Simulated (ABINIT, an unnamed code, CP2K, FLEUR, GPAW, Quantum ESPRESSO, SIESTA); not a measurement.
**One structure in several programs: ZrSiS (P4/nmm, 6 atoms in the cell)**

Self-consistent single point.

```
ZrSiS
1.0
    3.55425     0.00000     0.00000
    0.00000     3.55425     0.00000
    0.00000     0.00000     8.11759
Zr Si S
2 2 2
Cartesian
  0.00000   1.77713   5.93258
  1.77713   0.00000   2.18501
  0.00000   0.00000   0.00000
  1.77713   1.77713   0.00000
  1.77713   0.00000   5.05352
  0.00000   1.77713   3.06407
```

All programs got the same cell, k-point mesh and kind of occupations (in the unnamed code's words: kpoints.mp_grid.grid = 6 6 3; scf.occupations.method = fermi_dirac; scf.occupations.width = 0.1 eV); potentials, basis and cutoffs are each program's usual ones.

```json
[
 {"code": "SIESTA", "model": "GGA PBEsol, numerical atomic orbitals DZP, PseudoDojo PBEsol standard norm-conserving potentials (rewritten from UPF to PSML)", "pressure (GPa)": "-2.88", "largest force (eV/Å)": "0.172", "k-points": "60", "cutoff": "grid 300 Ry"},
 {"code": "ABINIT", "model": "PBEsol, norm-conserving pseudopotentials (PseudoDojo nc-sr-04 PBEsol standard)", "pressure (GPa)": "-3.90", "largest force (eV/Å)": "0.055", "k-points": "20", "cutoff": "33 Ha"},
 {"code": "Quantum ESPRESSO", "model": "PBEsol, PseudoDojo standard norm-conserving (PBESOL) pseudopotentials", "pressure (GPa)": "-3.89", "largest force (eV/Å)": "0.055", "k-points": "20", "cutoff": "70 Ry"},
 {"code": "GPAW", "model": "PBEsol, GPAW PAW datasets PBEsol (made by gpaw-setup)", "pressure (GPa)": "-4.19", "largest force (eV/Å)": "0.088", "k-points": "20", "cutoff": "550 eV"},
 {"code": "FLEUR", "model": "PBEsol, all-electron FLAPW (FLEUR), scalar-relativistic valence", "pressure (GPa)": "–", "largest force (eV/Å)": "0.061", "k-points": "20", "cutoff": "Kmax 4.3 1/bohr"},
 {"code": "CP2K", "model": "PBEsol, GPW, DZVP-MOLOPT-PBE-GTH basis, GTH-PBE potentials (POTENTIAL_UZH)", "pressure (GPa)": "-2.39", "largest force (eV/Å)": "0.055", "k-points": "56", "cutoff": "grid 500 Ry"},
 {"code": "unnamed code", "model": "PBEsol, PAW files made with PBE", "pressure (GPa)": "-3.89", "largest force (eV/Å)": "0.061", "k-points": "20", "cutoff": "420 eV"}
]
```

Size of the force on each atom (eV/Å):

```csv
code,Zr1,Zr2,Si3,Si4,S5,S6
SIESTA,0.108,0.108,0.000,0.000,0.172,0.172
ABINIT,0.055,0.055,0.000,0.000,0.019,0.019
Quantum ESPRESSO,0.055,0.055,0.000,0.000,0.019,0.019
GPAW,0.088,0.088,0.000,0.000,0.004,0.004
FLEUR,0.061,0.061,0.000,0.000,0.016,0.016
CP2K,0.046,0.046,0.000,0.000,0.055,0.055
unnamed code,0.061,0.061,0.000,0.000,0.015,0.015
```

A dash marks a value that a program does not give, or that is left out as unsure.

The spread over the programs that give each value: pressure within 1.80 GPa; largest force within 0.117 eV/Å.

The starting cell comes from a database of computed structures (which also holds hypothetical and non-ambient phases and stackings), without a prior relaxation at this level. On the unnamed code's run: In the base run, with a pressure of about -4 GPa the cell is away from its equilibrium volume at this level.

Why do the programs differ, and what cannot be compared?

Differences of this kind can come from the potentials, where these differ, and from what each basis and cutoff leave unconverged. The zero of total energies and Fermi levels follows the potentials and each program's conventions, so they are not compared here. SIESTA and CP2K use small atom-centred bases, whose incompleteness enters pressures, forces and empty levels differently from a plane-wave cutoff. FLEUR treats all electrons, but the usual bases taken here (sphere radii, linearisation, local orbitals, empty states) were not tested for convergence, so the values are no reference for the others. The unnamed code's pressure is given at a fixed set of plane waves, as the other plane-wave codes print theirs. The programs reduce the same mesh by symmetry to different extents, which changes the work and not the result.

Left out of this page: Elk (not drawn, or without a comparable value).

The unnamed code is an electronic-structure program.

Keys are those of the unnamed code.
